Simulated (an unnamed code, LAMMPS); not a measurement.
Σ113 (15 1 0) [001] symmetric tilt, annealed from start 1, in Al (fcc). Cell 30.38 × 16.17 × 26.00 Å, Al760, 760 atoms. Prepared with Mendelev's EAM (Al_mm.eam.fs) in LAMMPS: 40 ps at 600 K, cooling over 40 ps and minimisation with the cell free along the normal, at the potential's lattice parameter; then scaled to the PBE one. 

Basis: localised support functions (accuracy medium) on a full density matrix. k-points: zone centre alone; occupations: Fermi-Dirac, 0.10 eV; spin polarisation not allowed. Spin-orbit coupling is left out.

Task: Estimate the bonding that PBE, support functions at accuracy medium on the grid of 420 eV (unnamed code) returns for this input.

Result: 
- coordination (neighbours within 3.393 Å): 1.3 % 10-fold, 11.6 % 11-fold, 86.6 % 12-fold, 0.5 % 13-fold
- Al-Al bonds, mean ± spread: 2.868 ± 0.056 Å
- pressure: -0.56 GPa
